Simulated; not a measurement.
We look at the energy of one form of H8C5 over another. Both are molecular crystals of bicyclo[1.1.1]pentane and differ only in how the molecules pack. The value is E(A) − E(B), in meV per atom.

A: H8C5 (Pbcn), 52 atoms in the cell; this is a structure built by hand that this text hasn't matched to a measured one, k-point mesh 7×4×4 on the run's own vectors.
```
CELL_PARAMETERS angstrom
      5.93593     0.00000    -0.00029
      0.00000     9.16235     0.00000
     -5.93698     0.00000     8.04178
ATOMIC_POSITIONS crystal
  C  0.18831 0.84946 0.42912
  C  0.05587 0.69578 0.40096
  C  0.94624 0.75000 0.49998
  C  0.25394 0.80424 0.59892
  C  0.33001 0.65057 0.57072
  H  0.36723 0.85700 0.42361
  H  0.04156 0.94056 0.36418
  H  0.93969 0.63274 0.28505
  H  0.78279 0.83416 0.43987
  H  0.90313 0.66584 0.56013
  H  0.36970 0.86728 0.71483
  H  0.31325 0.55946 0.63569
  H  0.51989 0.64304 0.57616
  C  0.81169 0.15054 0.57088
  C  0.94413 0.30422 0.59904
  C  0.05376 0.25000 0.50002
  C  0.74606 0.19576 0.40108
  C  0.66999 0.34943 0.42928
  H  0.63277 0.14300 0.57639
  H  0.95844 0.05944 0.63582
  H  0.06031 0.36726 0.71495
  H  0.21721 0.16584 0.56013
  H  0.09687 0.33416 0.43987
  H  0.63030 0.13272 0.28517
  H  0.68675 0.44054 0.36431
  H  0.48011 0.35696 0.42384
  C  0.81169 0.34946 0.07088
  C  0.94413 0.19578 0.09904
  C  0.05376 0.25000 0.00002
  C  0.74606 0.30424 0.90108
  C  0.66999 0.15057 0.92928
  H  0.63277 0.35700 0.07639
  H  0.95844 0.44056 0.13582
  H  0.06031 0.13274 0.21495
  H  0.21721 0.33416 0.06013
  H  0.09687 0.16584 0.93987
  H  0.63030 0.36728 0.78517
  H  0.68675 0.05946 0.86431
  H  0.48011 0.14304 0.92384
  C  0.18831 0.65054 0.92912
  C  0.05587 0.80422 0.90096
  C  0.94624 0.75000 0.99998
  C  0.25394 0.69576 0.09892
  C  0.33001 0.84943 0.07072
  H  0.36723 0.64300 0.92361
  H  0.04156 0.55944 0.86418
  H  0.93969 0.86726 0.78505
  H  0.78279 0.66584 0.93987
  H  0.90313 0.83416 0.06013
  H  0.36970 0.63272 0.21483
  H  0.31325 0.94054 0.13569
  H  0.51989 0.85696 0.07616
```

B: H8C5 (P-1), 26 atoms in the cell; this is a structure built by hand that this text hasn't matched to a measured one, k-point mesh 7×6×4 on the run's own vectors.
```yaml
crystal:
  lattice:
    - [5.22140, 0.02179, -0.08864]
    - [2.18033, 5.22934, -0.07531]
    - [0.96145, 0.71827, 8.07001]
  atoms:
    - { symbol: C, position: [0.54337, 0.10849, 0.21588] }
    - { symbol: C, position: [0.39915, 0.29121, 0.35506] }
    - { symbol: C, position: [0.13178, 0.24171, 0.33538] }
    - { symbol: C, position: [0.25063, 0.28337, 0.15675] }
    - { symbol: C, position: [0.29930, 0.51311, 0.21645] }
    - { symbol: H, position: [0.72239, 0.13503, 0.14571] }
    - { symbol: H, position: [0.58095, 0.90445, 0.24637] }
    - { symbol: H, position: [0.48644, 0.29518, 0.47090] }
    - { symbol: H, position: [0.13834, 0.04782, 0.37476] }
    - { symbol: H, position: [0.93312, 0.39063, 0.37472] }
    - { symbol: H, position: [0.16398, 0.27826, 0.04090] }
    - { symbol: H, position: [0.11243, 0.68119, 0.24755] }
    - { symbol: H, position: [0.46065, 0.56875, 0.14633] }
    - { symbol: C, position: [0.45663, 0.89151, 0.78412] }
    - { symbol: C, position: [0.60085, 0.70879, 0.64494] }
    - { symbol: C, position: [0.86822, 0.75829, 0.66462] }
    - { symbol: C, position: [0.74937, 0.71663, 0.84325] }
    - { symbol: C, position: [0.70070, 0.48689, 0.78355] }
    - { symbol: H, position: [0.27761, 0.86497, 0.85429] }
    - { symbol: H, position: [0.41905, 0.09555, 0.75363] }
    - { symbol: H, position: [0.51356, 0.70482, 0.52910] }
    - { symbol: H, position: [0.86166, 0.95218, 0.62524] }
    - { symbol: H, position: [0.06688, 0.60937, 0.62528] }
    - { symbol: H, position: [0.83602, 0.72174, 0.95910] }
    - { symbol: H, position: [0.88757, 0.31881, 0.75245] }
    - { symbol: H, position: [0.53935, 0.43125, 0.85367] }
```

Computed with an electronic-structure code (plane waves, PAW), the program's default PAW set, cutoff 420 eV, 500 eV for r2SCAN. The structures are at rest with PBE+D3(BJ); other levels are single points on them. HSE06 runs on coarser k-point meshes, mended by the PBE difference between the two meshes. Neutral cells; Fermi-Dirac smearing of at most 0.05 eV in the solids, energies taken to zero width. The lattices are those relaxed with PBE+D3(BJ), so at other levels the solids can be strained, which adds to the spread. Larger cells are relaxed from a start prepared with the learned potential CHGNet, on a coarser mesh till forces fall under 0.03 eV/Å, which some starts already meet. A dispersion term (D3(BJ), or D4 for r2SCAN) was computed beside these levels and is taken off wherever the name lacks it. Static lattices, no vibrational contributions. No structure search was made; lower ones may exist.

What value does PBE give?

0 meV/atom for A less B, too close to call.

List the value at the remaining levels and say how far they part.


```
Method     value (meV/atom)  less PBE
---------  ----------------  --------
r2SCAN                   -1        -1
r2SCAN+D4                -1        -1
HSE06                     0         0
```

The levels shown span only 1 meV/atom, too little to tell them apart.

The program is a quantum-chemistry and plane-wave code.
